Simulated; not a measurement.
A calculation on antifluorite Na2Te returned lattice constant a 7.258 Å, bulk modulus 21.2 GPa, cohesive energy 2.58 eV/atom, band gap 3.86 eV, formation enthalpy -1.199 eV/atom.

For reference: formation enthalpy -1.156 ± 0.09 eV/atom (measured, 298 K, copied from a table, unchecked, not corrected to a static lattice; as tabulated in Wang et al. (2021), doi:10.1038/s41598-021-94550-5).

Problem. Which level of theory produced these numbers?
A) BLYP
B) r²SCAN0
C) r²SCAN+rVV10
D) rVV10

Solution. B, r²SCAN0

The others give: rVV10 7.290 Å, 20.4 GPa, 2.63 eV/atom, 1.85 eV, -0.948 eV/atom; BLYP 7.415 Å, 17.6 GPa, 2.26 eV/atom, 2.04 eV, -1.078 eV/atom; r²SCAN+rVV10 7.238 Å, 21.6 GPa, 2.69 eV/atom, 2.64 eV, -1.103 eV/atom.

Unless a cell is named, each level is at its own relaxed cell (BLYP 33.98, r²SCAN+rVV10 31.60, r²SCAN0 31.86, rVV10 32.29 Å³/atom).

Levels without +SOC have no spin–orbit coupling; where heavier elements are present it shifts gaps, mostly down, and can invert bands. Density-functional gaps are differences of (generalised) Kohn–Sham levels.

Caveats: an element that serves as reference has a cell well above its measured volume (BLYP). The program's density-functional and Hartree–Fock values are scalar-relativistic unless marked +SOC, with PAW data made under PBE.
